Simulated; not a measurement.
## Pt: response to strain

Consider Pt in the fcc (Cu type) structure (space group Fm-3m, No. 225; a = 3.942 Å; relaxed with 0.1 eV smearing). Axes: x, y, z lie along the cube axes.

Strains are applied to the cell and any free atomic positions relax.

All numbers come from r2SCAN (plane waves to 500 eV, PAW, no SOC).

Candidates:
(a) uniaxial strain ε_zz = +3.00 %
(b) uniaxial strain ε_zz = +0.50 %
(c) uniaxial strain ε_zz = +2.00 %
(d) uniaxial strain ε_zz = +2.50 %

Notes on the quantities. energy relative to the base: free energy F.

Q: Order them by energy relative to the base, lowest first.

A: (b) uniaxial strain ε_zz = +0.50 % (+0.4 meV/atom), (c) uniaxial strain ε_zz = +2.00 % (+6.1 meV/atom), (d) uniaxial strain ε_zz = +2.50 % (+9.4 meV/atom), (a) uniaxial strain ε_zz = +3.00 % (+13 meV/atom)

Whether these cells are dynamically stable was not tested. The final runs are not spin-polarised. Pt lies near a magnetic instability that expansion can trigger; it was not tested.

The program is a code for electronic structure.
